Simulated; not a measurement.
# Pressure series in RuO2

Base system: RuO2 in the rutile structure (space group P4_2/mnm, No. 136; a = 4.5234 Å, c = 3.1190 Å).

Cell and atoms are relaxed at each pressure.

Levels (PAW): PBE (420 eV, scalar-relativistic without spin-orbit coupling); PBEsol (420 eV, no spin-orbit coupling).

The base cell above is that of PBE; each level relaxes its own structures.

| case | c/a ratio, PBE | c/a ratio, PBEsol |
|---|---|---|
| pressure −2 GPa | 0.688 | 0.691 |
| pressure −1 GPa | 0.689 | 0.692 |
| pressure 3 GPa | 0.691 | 0.694 |
| pressure 7 GPa | 0.694 | 0.696 |
| pressure 15 GPa | 0.698 | ? |
| pressure 30 GPa | 0.705 | ? |
| pressure 50 GPa | 0.714 | 0.717 |
| pressure 75 GPa | 0.725 | ? |
| pressure 100 GPa | 0.734 | ? |

**Question.** Some entries are withheld; estimate them.

**Answer.** 
- pressure 15 GPa, c/a ratio, PBEsol: 0.701
- pressure 30 GPa, c/a ratio, PBEsol: 0.708
- pressure 75 GPa, c/a ratio, PBEsol: 0.728
- pressure 100 GPa, c/a ratio, PBEsol: 0.737

PBE lies below PBEsol in every row, by about 0.003. They put the cases in the same order.

Load acts through the strain it causes; cell and atoms are relaxed under it. Stability against distortions was not tested. The rutile symmetry is kept up to 100 GPa and no other phases were tried, though real RuO2 leaves the rutile structure under pressure, so the high-pressure rows describe a hypothetical rutile phase. No Hubbard U is applied. All final runs are without spin polarisation.
